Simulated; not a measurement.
**SnTe: strain along the normal**

SnTe (rock salt, Fm-3m, 30.296 Å³/atom at rest) under an equal strain ε in the (111) plane with the normal axis free, as in a coherent film. LDA in a plane-wave DFT program (PAW, default set), 420 eV, 9×9×9 Γ-centred mesh, Fermi-Dirac smearing 0.05 eV; ions are relaxed within the symmetry of each cell.

Here s stands for strain and y for normal strain.

| strain (%) | normal strain (%) |
|---|---|
| -2.50 | ? |
| -1.25 | 1.32 |
| -0.83 | 0.87 |
| -0.42 | 0.44 |
| 0.00 | 0.00 |
| 0.42 | -0.43 |
| 0.83 | -0.86 |
| 1.25 | -1.29 |

Using a straight line, estimate the missing y at s = -2.50 from the other rows, showing the fit.

Means: s 0, y 0.007. About the means, the sum of products is -5.0638 and the sum of squares of s is 4.8556; the slope is their ratio. Least squares gives y = 0.007 - 1.0429·s. Residuals (row less fit): 0.009, -0.003, -0.005, -0.007, 0.001, -0.001, 0.007; standard error 0.007 (degrees of freedom: 5). The slope, -1.04 ± 0.00, is the elastic response of the normal axis. At the withheld row, y = 0.007 - 1.0429 × (-2.50) = 2.614%. The calculation gives 2.76%, 0.146% above the prediction (3.6 % of the range of y in the table). The row lies outside the fitted rows, so this is an extrapolation. From the scatter of the fitted rows alone, a prediction at this place has a standard error of 0.010%, so the miss is 14.6 times that.

One order more, fitted to all 13 runs of the series, follows each within 0.03, so the miss is mostly smooth curvature beyond the straight line, not scatter; terms above the second order also play a part. This level leaves no gap over 0.05 eV at strain -2.50, -1.25, -0.83, 1.25, where the mesh may be coarse. SnTe stands in this structure, which distorts at low temperature; the strained cells keep inversion symmetry (R-3m), so that polar shift of Sn against Te is not allowed here. Rows are the converged runs of the series near zero and its far end; series whose fitted rows scatter by over a few per cent of the range, as at a crossing or softening among them, aren't shown in this form. Most that stay on the fit to the last digits aren't either.
